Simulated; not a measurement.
Functionals compared on CH3 on the 1x1 (110) surface of bcc Mo, one in a 2x2 cell, started at the site 'top Mo', in the program (plane waves, PAW). The structure was relaxed with PBE; the other rows are single points on it, each with its references at the same level. Cutoff 420 eV (500 eV for r2SCAN).

Set-up: 20 atoms, 6.5 Å thick at the start under the adsorbate (thin: gaps and levels are the slab's own); mesh 6x6x1; 0.1 eV smearing; dipole correction on; 8 atoms held, the rest relaxed; no symmetry held; spin-polarised, no spin-orbit, no U, no dispersion correction. The starting moment vanished. At the end it is bonded to 3 Mo. In PBE it is, or lies within 0.03 eV of, the lowest of the starts that converged. These notes are the PBE run's. r2SCAN: The program's check for a lower electronic state was not made. Adsorption energies are against CH4(g) − ½ H2(g). A negative adsorption energy means that the adsorbate is more stable on the surface than in its reference.

| functional | adsorption energy (eV) | work function of the top face (eV) | change of the work function (eV) | magnetic moment of the cell (μB) | rough cost of the single point |
|---|---|---|---|---|---|
| PBE | 0.03 | 3.68 | -0.91 | 0.00 | – |
| RPBE | [?] | [?] | [?] | 0.00 | roughly 8 core-minutes |
| r2SCAN | -0.12 | 3.68 | -0.96 | 0.00 | very roughly 18 core-minutes |

Task: What belongs in the gaps?

Result: 
- RPBE, adsorption energy (eV): 0.31
- RPBE, work function of the top face (eV): 3.57
- RPBE, change of the work function (eV): -0.87

The program is a code for electronic structure.
